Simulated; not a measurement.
Defect migration in diamond with all lengths changed by -1 %: interstitial Li, charge state +1. The step: one Li atom jumps by itself; the atom moves 1.53 Å along (0.25, 0.25, 0.25) of the unit cell; the moving atom starts with neighbours 4 C at 1.61, 6 C at 1.82 Å and ends with 4 C at 1.61, 6 C at 1.82 Å. DFT values are from the program (plane-wave PAW, 420 eV unless said) in a cell of 64 host sites, spin-restricted, static, with no finite-size correction. The host's phase is taken as given; its stability against other phases was not computed. The charge state is imposed; whether it is stable for some Fermi level was not computed. Sites that were not tried may lie lower. For the PBE band: the saddle point's order was not checked, and it lies on a symmetry element of the cell, where a band can be held.

```csv
Level,Forward barrier (eV),Cost of the band or of the saddle's single point
"CHGNet universal potential (has no charge state), its own band",1.24,-
"PBE, a 2×2×2 k-point mesh shifted by half a step, band relaxed",1.95,very roughly 6 core-minutes
"PBE, a 3×3×3 k-point mesh shifted by half a step, same geometries",1.95,about 28 core-seconds (a rough figure)
```

The program is a quantum-chemistry and plane-wave code.
